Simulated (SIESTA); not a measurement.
# A self-consistent single point of HgI₂ (Cmc2_1, 6 atoms in the cell) with SIESTA

Method of the run: SIESTA with GGA PBEsol, numerical atomic orbitals DZP, PseudoDojo PBEsol standard norm-conserving potentials (rewritten from UPF to PSML).

This input was run:

```
# files in the folder: Hg.psml I.psml (PseudoDojo PBEsol standard)
SystemName  HgI2
SystemLabel hgi2

NumberOfAtoms                6
NumberOfSpecies              2
%block ChemicalSpeciesLabel
  1 80 Hg
  2 53 I
%endblock ChemicalSpeciesLabel
LatticeConstant              4.395733 Ang
%block LatticeVectors
     0.538431247   -0.842669471    0.000000000
     0.538431247    0.842669471    0.000000000
     0.000000000    0.000000000    3.171939697
%endblock LatticeVectors
AtomicCoordinatesFormat      Fractional
%block AtomicCoordinatesAndAtomicSpecies
     0.341400000    0.658600000    0.996100000  1
     0.658600000    0.341400000    0.496100000  1
     0.089400000    0.910600000    0.863200000  2
     0.910600000    0.089400000    0.363200000  2
     0.593100000    0.406900000    0.128900000  2
     0.406900000    0.593100000    0.628900000  2
%endblock AtomicCoordinatesAndAtomicSpecies

XC.functional                GGA
XC.authors                   PBEsol
PAO.BasisSize                DZP
PAO.EnergyShift              0.01 Ry
MeshCutoff                   400 Ry
%block kgrid.MonkhorstPack
    4   0   0  0.5
    0   4   0  0.5
    0   0   2  0.5
%endblock kgrid.MonkhorstPack
OccupationFunction           FD
ElectronicTemperature        0.1 eV

MaxSCFIterations             150
SCF.Mixer.Method             Pulay
SCF.Mixer.Weight             0.2
SCF.Mixer.History            8
SCF.DM.Tolerance             1.0E-04
Diag.ParallelOverK           true
WriteForces                  true
```

Log, with long lists cut:

```
reinit: Reading from file input.fdf

reinit: System Name: HgI2
reinit: System Label: hgi2

coor:   Atomic-coordinates input format  =     Fractional

siesta: Atomic coordinates (Bohr) and species
siesta:      4.47260   2.22035  26.24569  1        1
siesta:      4.47260  -2.22035  13.07147  1        2
siesta:      4.47260   5.74826  22.74398  2        3
siesta:      4.47260  -5.74826   9.56976  2        4
siesta:      4.47260  -1.30337   3.39632  2        5
siesta:      4.47260   1.30337  16.57054  2        6

siesta: System type = bulk

initatomlists: Number of atoms, orbitals, and projectors:      6    90   178

siesta: ******************** Simulation parameters ****************************
redata: Spin configuration                          = none
redata: Time-Reversal Symmetry                      = T
redata: Number of Atomic Species                    =        2
redata: Mesh Cutoff                                 =   400.0000 Ry
redata: Net charge of the system                    =     0.0000 |e|
redata: Min. number of SCF Iter                     =        0
redata: Max. number of SCF Iter                     =      150
redata: SCF convergence failure will abort job
redata: SCF mix quantity                            = Hamiltonian
redata: Mix DM or H after convergence               =   F
redata: Recompute H after scf cycle                 =   F
redata: Mix DM in first SCF step                    =   T
redata: No kicks to SCF
redata: DM Mixing Weight for Kicks                  =     0.5000
redata: Require Harris convergence for SCF          =   F
redata: Harris energy tolerance for SCF             =     0.000100 eV
redata: Require DM convergence for SCF              =   T
redata: DM tolerance for SCF                        =     0.000100
redata: Require EDM convergence for SCF             =   F
redata: EDM tolerance for SCF                       =     0.001000 eV
redata: Require H convergence for SCF               =   T
redata: Hamiltonian tolerance for SCF               =     0.001000 eV
redata: Require (free) Energy convergence for SCF   =   F
redata: (free) Energy tolerance for SCF             =     0.000100 eV
redata: Using DFT-D3 dispersion                     =   F
redata: Using Saved Data (generic)                  =   F
redata: Method of Calculation                       = Diagonalization
redata: Electronic Temperature                      =  1160.4518 K
redata: Number of TDED substeps                     =        3
redata: Dynamics option                             = Single-point calculation
redata: Save all siesta data in one NC              =   F
redata: ***********************************************************************

%block SCF.Mixers
  Pulay
%endblock SCF.Mixers

%block SCF.Mixer.Pulay
  # Mixing method
  method pulay
  variant stable

  # Mixing options
  weight 0.2000
  weight.linear 0.2000
  history 8
%endblock SCF.Mixer.Pulay

DM_history_depth set to one: no extrapolation allowed by default for geometry relaxation
Size of DM history Fstack: 1
Total number of electrons:    68.000000
Total ionic charge:    68.000000

* ProcessorY, Blocksize:    1  64

* Orbital distribution balance (max,min):    90    90

 Kpoints in:           16 . Kpoints trimmed:           16

siesta: k-grid: Number of k-points = 16
siesta: k-points from Monkhorst-Pack grid
siesta: k-cutoff (effective) =     8.791 Ang
siesta: k-point supercell and displacements
siesta: k-grid:     4     0     0      0.500
siesta: k-grid:     0     4     0      0.500
siesta: k-grid:     0     0     2      0.500

diag: Algorithm                                     = D&C
diag: Parallel over k                               =   F
diag: Use parallel 2D distribution                  =   F
diag: Parallel block-size                           = 64
diag: Parallel distribution                         =     1 x     1
diag: Used triangular part                          = Lower
diag: Absolute tolerance                            =  0.100E-15
diag: Orthogonalization factor                      =  0.100E-05
diag: Memory factor                                 =  1.0000

superc: Internal auxiliary supercell:     5 x     5 x     3  =      75
superc: Number of atoms, orbitals, and projectors:    450   6750  13350

                        Single-point calculation

superc: Internal auxiliary supercell:     5 x     5 x     3  =      75
superc: Number of atoms, orbitals, and projectors:    450   6750  13350

outcell: Unit cell vectors (Ang):
        2.366800   -3.704150    0.000000
        2.366800    3.704150    0.000000
        0.000000    0.000000   13.943000

outcell: Cell vector modules (Ang)   :    4.395733    4.395733   13.943000
outcell: Cell angles (23,13,12) (deg):     90.0000     90.0000    114.8462
outcell: Cell volume (Ang**3)        :    244.4761
new_DM -- step:     1
Initializing Density Matrix...

Attempting to read DM from file... Failed...
DM filled with atomic data:

InitMesh: MESH = 48 x 48 x 180 = 414720
InitMesh: Mesh cutoff (required, used) =   400.000   400.209 Ry

stepf: Fermi-Dirac step function

        iscf     Eharris(eV)        E_KS(eV)     FreeEng(eV)     dDmax    Ef(eV) dHmax(eV)
   scf:    1   -10313.106598   -10401.666803   -10401.669208  1.666287 -0.119015 42.452499
   scf:    2   -10493.349388   -10457.788545   -10457.788545  0.850771 -2.364973 14.654450
   scf:    3   -10466.779383   -10463.338396   -10463.338397  0.388063 -2.780409  3.955419
   scf:    4   -10463.638348   -10463.746108   -10463.746112  0.236198 -3.028609  1.708665
   scf:    5   -10463.740465   -10463.825054   -10463.825056  0.144237 -3.013131  1.256742
   scf:    6   -10463.873917   -10463.863080   -10463.863083  0.062798 -3.094585  0.097373
   scf:    7   -10463.863651   -10463.863502   -10463.863506  0.002625 -3.102952  0.057773
   scf:    8   -10463.863789   -10463.863676   -10463.863680  0.002816 -3.101060  0.014835
   scf:    9   -10463.863687   -10463.863685   -10463.863688  0.000765 -3.100788  0.003175
   scf:   10   -10463.863685   -10463.863685   -10463.863689  0.000134 -3.100905  0.001072
   scf:   11   -10463.863685   -10463.863685   -10463.863689  0.000107 -3.100932  0.002267
   scf:   12   -10463.863685   -10463.863685   -10463.863689  0.000095 -3.101007  0.000023

SCF Convergence by DM+H criterion
max |DM_out - DM_in|         :     0.0000952788
max |H_out - H_in|      (eV) :     0.0000233112
SCF cycle converged after 12 iterations

Using DM_out to compute the final energy and forces

siesta: E_KS(eV) =           -10463.8637

siesta: E_KS - E_eggbox =    -10463.8637

siesta: Atomic forces (eV/Ang):
     1    0.000000    0.017074   -0.001196
     2    0.000000   -0.017074   -0.001196
     3    0.000002    0.312632    0.200832
     4    0.000002   -0.312632    0.200832
     5   -0.000000   -0.364807   -0.191961
     6   -0.000000    0.364807   -0.191961
   Tot    0.000004   -0.000000    0.015348
   Max    0.364807
   Res    0.185082    sqrt( Sum f_i^2 / 3N )
   Max    0.364807    constrained

Stress tensor Voigt[x,y,z,yz,xz,xy] (kbar):       39.39       27.28       31.59        0.00        0.00       -0.00
(Free)E + p*V (eV/cell)   -10468.8613
Target enthalpy (eV/cell)   -10463.8637

siesta: Program's energy decomposition (eV):
siesta: Ebs     =     -1759.481046
siesta: Eions   =     14195.286336
siesta: Ena     =      1969.952630
siesta: Ekin    =      2953.831555
siesta: Enl     =       542.255714
siesta: Eso     =         0.000000
siesta: Edftu   =         0.000000
siesta: DEna    =       177.953274
siesta: DUscf   =        12.867509
siesta: DUext   =         0.000000
siesta: Ex      =     -1788.178171
siesta: Ec      =      -137.259860
siesta: Exc     =     -1925.438031
siesta: Eharris =    -10463.863685
siesta: Etot    =    -10463.863685
siesta: FreeEng =    -10463.863689

siesta: Atomic forces (eV/Ang):
siesta:      1    0.000000    0.017074   -0.001196
siesta:      2    0.000000   -0.017074   -0.001196
siesta:      3    0.000002    0.312632    0.200832
siesta:      4    0.000002   -0.312632    0.200832
siesta:      5   -0.000000   -0.364807   -0.191961
siesta:      6   -0.000000    0.364807   -0.191961
siesta: ----------------------------------------
siesta:    Tot    0.000004   -0.000000    0.015348

siesta: Stress tensor (static) (eV/Ang**3):
siesta:     0.024585    0.000000    0.000000
siesta:    -0.000000    0.017028   -0.000000
siesta:     0.000000    0.000000    0.019714

siesta: Cell volume =        244.476066 Ang**3

siesta: Pressure (static):
siesta:                Solid            Molecule  Units
siesta:          -0.00022264         -0.00027762  Ry/Bohr**3
siesta:          -0.02044224         -0.02549021  eV/Ang**3
siesta:         -32.75208582        -40.83982404  kBar
```

The run converged in 12 iterations.

The starting cell comes from a database of published, mostly measured structures (it also holds non-ambient and calculated ones), without a prior relaxation at this level. Values carry the incompleteness of an atom-centred basis. With a pressure of about -3 GPa the cell is away from its equilibrium volume at this level.
